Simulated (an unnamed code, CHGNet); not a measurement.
For quartz-high SiO2 (high-temperature phase), the machine-learned potential CHGNet 0.3.0 (trained on PBE and PBE+U data) gives:

- lattice parameter a: 5.123 Å
- lattice parameter c: 5.567 Å

### Question
What does r²SCAN-D4 (unnamed code, PAW) give for the same quantities?

### Answer

- lattice constant a: 5.054 Å (decreases by 1.3 %)
- lattice parameter c: 5.539 Å (drops by 0.5 %)

Changes are worked out from the printed values.

Unless a cell is named, each level is at its own relaxed cell (CHGNet 0.3.0 14.06, r²SCAN-D4 13.61 Å³/atom).

Caveats: symmetry holds this phase in the static calculation, where it need not be a minimum (r²SCAN-D4). The unnamed code's density-functional and Hartree–Fock values are scalar-relativistic unless marked +SOC, with PAW data made under PBE.
